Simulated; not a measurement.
Start from AlN (space group P6_3/mmc, No. 194; a = 3.302 Å, c = 4.141 Å; a cell from a computed database, its experimental status unchecked). Axes: x lies along a and z along c of the hexagonal cell.

Method: PBEsol (PAW, no spin-orbit coupling).

Strains are applied to the cell and any free atomic positions relax; under biaxial strain the out-of-plane vector relaxes too; under stress the whole cell relaxes.

One change was made to it. Results:

```csv
quantity,base,after
band gap,3.32 eV,3.40 eV
hole mass,"0.28 mₑ along c, 0.91 mₑ across (at Γ)","0.26 mₑ along c, 0.94 mₑ across (at Γ)"
```

Problem. Name the change that was made.
A. uniaxial stress, 0.5 GPa compression along z
B. uniaxial strain ε_zz = −1.96 %
C. biaxial strain −2.03 %, plane normal [001], relaxed out of plane

Solution. C, biaxial strain −2.03 %, plane normal [001], relaxed out of plane. For comparison, the band gap in the other runs: uniaxial strain ε_zz = −1.96 % gives 3.51 eV; uniaxial stress, 0.5 GPa compression along z gives 3.34 eV.

Effective masses come from finite differences of ±0.01 Å⁻¹. Symmetry fixes all atomic positions in this structure and was kept in every run, so the flat Al–N layers could not buckle towards wurtzite; whether they would, with or without load, was not tested. This is not the structure that AlN has at room temperature and ambient pressure.
